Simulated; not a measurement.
Starting structure for the (011) surface of C54 TiSi2 in its 1x1 cell (cut with top plane 2 Si, bottom plane 2 Si), outermost plane spacing 0.97 Å in the ideal cut.

```xyz
24
Lattice="4.8070 0.0000 0.0000 0.0000 5.9515 0.0000 0.0000 0.0000 27.0000" Properties=species:S:1:pos:R:3 pbc="T T T"
Si     2.4035     4.0154     8.0694
Si     3.6053     1.0397     8.0694
Ti     0.0000     3.0787     9.0391
Ti     1.2018     0.1030     9.0391
Si     3.6053     5.1177    10.0088
Si     2.4035     2.1420    10.0088
Si     0.0000     1.1426    11.0433
Si     1.2018     4.1184    11.0433
Ti     2.4035     0.2059    12.0130
Ti     3.6053     3.1816    12.0130
Si     1.2018     2.2449    12.9827
Si     0.0000     5.2206    12.9827
Si     2.4035     4.2213    14.0173
Si     3.6053     1.2456    14.0173
Ti     0.0000     3.2846    14.9870
Ti     1.2018     0.3089    14.9870
Si     3.6053     5.3236    15.9567
Si     2.4035     2.3479    15.9567
Si     0.0000     1.3486    16.9912
Si     1.2018     4.3243    16.9912
Ti     2.4035     0.4118    17.9609
Ti     3.6053     3.3876    17.9609
Si     1.2018     2.4508    18.9306
Si     0.0000     5.4266    18.9306
```

These are PBE (plane waves to 420 eV, PAW) values and carry that method's errors.

Model: 24-atom slab, Si16Ti8, 10.9 Å thick at the start, 8x7x1 mesh, Fermi-Dirac 0.1 eV, dipole correction, all atoms relaxed; held to the start's symmetry, so lower structures may exist; no spin, no spin-orbit, no U.

Question: Which atoms move most when this structure relaxes, how far, and what energy is gained?

Answer: the energy falls by 0.39 eV. Moves over a fifth of the largest (Å, atoms counted from 1):

```tsv
atom	Δx	Δy	Δz
Si1	0.07	-0.16	0.09
Si2	-0.07	-0.16	0.09
Si23	-0.07	0.16	-0.09
Si24	0.07	0.16	-0.09
```

Path of the relaxation:

```json
[
 {"step": "1", "E − E_final (eV)": "0.386", "largest force component (eV/Å)": "0.680"},
 {"step": "2", "E − E_final (eV)": "0.038", "largest force component (eV/Å)": "0.200"},
 {"step": "3", "E − E_final (eV)": "0.010", "largest force component (eV/Å)": "0.074"},
 {"step": "4", "E − E_final (eV)": "0.002", "largest force component (eV/Å)": "0.035"},
 {"step": "5", "E − E_final (eV)": "0.001", "largest force component (eV/Å)": "0.048"},
 {"step": "6", "E − E_final (eV)": "0.000", "largest force component (eV/Å)": "0.006"},
 {"step": "7", "E − E_final (eV)": "0.000", "largest force component (eV/Å)": "0.006"}
]
```
